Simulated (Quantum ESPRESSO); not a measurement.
A self-consistent single point of BaP4Pd2 (I4/mmm, 7 atoms in the cell) with Quantum ESPRESSO.

Method of the run: LDA (PZ), GBRV 1.5 ultrasoft (LDA) pseudopotentials (plane waves; Quantum ESPRESSO 7.5).

The change in words: lattice scaled by 0.98. Reference geometry:
```
Ba(P2Pd)2
1.0
    3.42191    -3.42191     2.98690
    3.42191     3.42191     2.98690
   -3.42191    -3.42191     2.98690
Ba P Pd
1 4 2
Cartesian
  0.00000   0.00000   0.00000
 -1.87391   3.42191   0.00000
 -1.54800   0.00000   2.98690
  0.00000   1.54800   2.98690
 -3.42191   1.87391   0.00000
 -3.42191   0.00000   1.49345
  0.00000   3.42191   1.49345
```

Reference input (self-consistent single point, DFT, LDA (PZ), plane waves, GBRV 1.5 ultrasoft (LDA) pseudopotentials): ecutwfc = 40 Ry; ecutrho = 320 Ry; occupations = smearing; smearing = fermi-dirac; degauss = 0.0099958 Ry; potentials = {Ba: ba_lda_v1.uspp.F.UPF, P: p_lda_v1.5.uspp.F.UPF, Pd: pd_lda_v1.4.uspp.F.UPF}; K_POINTS = automatic 6 6 6 0 0 0; conv_thr = 1e-10 Ry. This run's input differs from it in these lines:

```diff
@@ -11,4 +11,4 @@
   ibrav = 7
-  celldm(1) = 12.9329454462
-  celldm(3) = 0.872873629055
+  celldm(1) = 12.6742872932
+  celldm(3) = 0.872873547177
   nat = 7
```

Output (repeated stretches shortened):

```
     Self-consistent Calculation

     iteration #  1     ecut=    40.00 Ry     beta= 0.70

---- Real-time Memory Report at c_bands before calling an iterative solver
           541 MiB given to the printing process from OS
           130 MiB allocation reported by mallinfo(arena+hblkhd)
------------------

     negative rho (up, down):  2.257E-01 0.000E+00

     total energy              =    -525.19542282 Ry
     estimated scf accuracy    <       7.52219045 Ry

     iteration #  2     ecut=    40.00 Ry     beta= 0.70

---- Real-time Memory Report at c_bands before calling an iterative solver
   [... lines left out ...]
           642 MiB given to the printing process from OS
           153 MiB allocation reported by mallinfo(arena+hblkhd)
------------------

     negative rho (up, down):  2.360E-01 0.000E+00

     total energy              =    -530.57378237 Ry
     estimated scf accuracy    <          4.9E-10 Ry

     iteration # 13     ecut=    40.00 Ry     beta= 0.70

---- Real-time Memory Report at c_bands before calling an iterative solver
           642 MiB given to the printing process from OS
           153 MiB allocation reported by mallinfo(arena+hblkhd)
------------------

     negative rho (up, down):  2.360E-01 0.000E+00
     End of self-consistent calculation

     the Fermi energy is    11.8196 ev

!    total energy              =    -530.57378237 Ry
     estimated scf accuracy    <          1.9E-11 Ry
     smearing contrib. (-TS)   =      -0.00855584 Ry
     internal energy E=F+TS    =    -530.56522653 Ry

     convergence has been achieved in  13 iterations

     negative rho (up, down):  2.360E-01 0.000E+00

     Forces acting on atoms (cartesian axes, Ry/au):

     atom    1 type  1   force =     0.00000000    0.00000000    0.00000000
     atom    2 type  2   force =     0.02166211   -0.00000000    0.00000000
     atom    3 type  2   force =    -0.02166211    0.00000000    0.00000000
     atom    4 type  2   force =     0.00000000    0.02166211    0.00000000
     atom    5 type  2   force =     0.00000000   -0.02166211    0.00000000
   [... lines left out ...]
     Total force =     0.043324     Total SCF correction =     0.000006
   [... lines left out ...]

     negative rho (up, down):  2.360E-01 0.000E+00
          total   stress  (Ry/bohr**3)                   (kbar)     P=       17.23
   0.00016925  -0.00000000   0.00000000           24.90       -0.00        0.00
  -0.00000000   0.00016925   0.00000000           -0.00       24.90        0.00
  -0.00000000   0.00000000   0.00001282           -0.00        0.00        1.89

   JOB DONE.
```

The run converged in 13 iterations. Against the reference run the free energy goes down by 11.1 meV/atom, the pressure goes from -4.49 to 1.72 GPa and the largest force goes from 0.406 to 0.557 eV/Å.

The starting cell comes from a database of computed structures (which also holds hypothetical and non-ambient phases and stackings), without a prior relaxation at this level. For this run, on top of that: lattice scaled by 0.98. Spin polarisation is off.

Cost on one core of a shared machine: roughly 130 s.
